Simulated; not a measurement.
# A computed series for PbO: response to strain

Consider PbO (space group P4/nmm, No. 129; a = 3.9696 Å, c = 4.7054 Å). Axes: x, y, z lie along a, b, c of the conventional cell.

Strains are applied to the cell and any free atomic positions relax; under biaxial strain the out-of-plane vector relaxes too.

Computed with PBEsol-D3(BJ), no spin-orbit coupling.

| biaxial strain, plane normal [001], relaxed out of plane (%) | out-of-plane strain (%) |
|---|---|
| 0 | 0.00 |
| 0.6 | -0.97 |
| 1.2 | -1.95 |
| 1.8 | -3.00 |
| 2.4 | ? |
| 3 | -5.15 |

Fit ε⊥ = −νε + γε² (strains in %) to the rows shown and predict the withheld row.

Least squares on the printed values gives ν = 1.58 (the biaxial Poisson response) and γ = -0.046 (largest residual 0.01 %); this predicts -4.06 %, and the run gives -4.06 %, in agreement.

Stability against distortions was not tested.
